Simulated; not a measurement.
A 65-atom cell of O interstitial in rock-salt MgO, charge −2, off equilibrium (a step of a relaxation). All values below come from PBE, PAW (plane waves to 420 eV). 2×2×2 shifted k-points, no spin polarisation. The relaxation began from host sites, with small random moves. Other starts of this defect can end lower.

```
65
Lattice="8.507 0.000 0.000 0.000 8.507 0.000 0.000 0.000 8.507" Properties=species:S:1:pos:R:3 pbc="T T T"
Mg     0.000    -0.014    -0.058
Mg     0.022     2.096     2.174
Mg     2.151    -0.055     2.125
Mg     2.096     2.084     0.029
O     -0.015    -0.031     2.078
O     -0.021     2.078    -0.028
O      2.083    -0.035     0.023
O      2.182     2.105     2.119
Mg     0.004     0.054     4.227
Mg    -0.036     2.142     6.335
Mg     2.072     0.022     6.369
Mg     2.106     2.072     4.239
O     -0.003     0.025     6.326
O      0.038     2.094     4.221
O      2.090     0.038     4.225
O      2.167     2.158     6.412
Mg    -0.013     4.242     0.058
Mg    -0.029     6.345     2.166
Mg     2.079     4.229     2.154
Mg     2.151     6.435    -0.009
O     -0.024     4.250     2.072
O     -0.054     6.384    -0.025
O      2.158     4.215     0.033
O      2.172     6.413     2.150
Mg     0.004     4.261     4.257
Mg    -0.004     6.382     6.372
Mg     2.135     4.258     6.381
Mg     2.131     6.379     4.262
O      0.005     4.260     6.384
O     -0.005     6.388     4.253
O      2.133     4.258     4.259
O      2.125     6.382     6.372
Mg     4.238    -0.035     0.046
Mg     4.262     2.114     2.185
Mg     6.337     0.030     2.154
Mg     6.369     2.135     0.058
O      4.222     0.008     2.076
O      4.197     2.138     0.015
O      6.351     0.007     0.052
O      6.351     2.075     2.118
Mg     4.247    -0.005     4.250
Mg     4.257     2.125     6.372
Mg     6.382    -0.003     6.372
Mg     6.383     2.121     4.260
O      4.246    -0.003     6.384
O      4.246     2.122     4.251
O      6.374     0.006     4.253
O      6.381     2.123     6.373
Mg     4.252     4.246    -0.004
Mg     4.256     6.381     2.118
Mg     6.374     4.255     2.120
Mg     6.386     6.377     0.006
O      4.260     4.248     2.128
O      4.259     6.385    -0.006
O      6.385     4.246     0.000
O      6.382     6.378     2.118
Mg     4.259     4.248     4.258
Mg     4.253     6.389     6.380
Mg     6.380     4.245     6.378
Mg     6.388     6.381     4.259
O      4.254     4.253     6.389
O      4.259     6.383     4.260
O      6.372     4.254     4.258
O      6.377     6.373     6.376
O      1.056     1.062     1.004
```

### Question
Which atoms (counted from 1) feel the largest forces, and how much energy is released by the end of this relaxation?

### Answer

```csv
atom,Fx,Fy,Fz,size (eV/Å)
O7,6.11,-6.09,-5.78,10.38
O6,-5.76,5.83,-5.20,9.71
O5,-5.12,-5.17,5.84,9.33
O8,4.52,4.92,5.61,8.73
Mg4,1.31,1.33,-0.96,2.10
O65,-0.86,0.40,1.75,1.99
```
Relaxation lowers the energy by 10.04 eV.
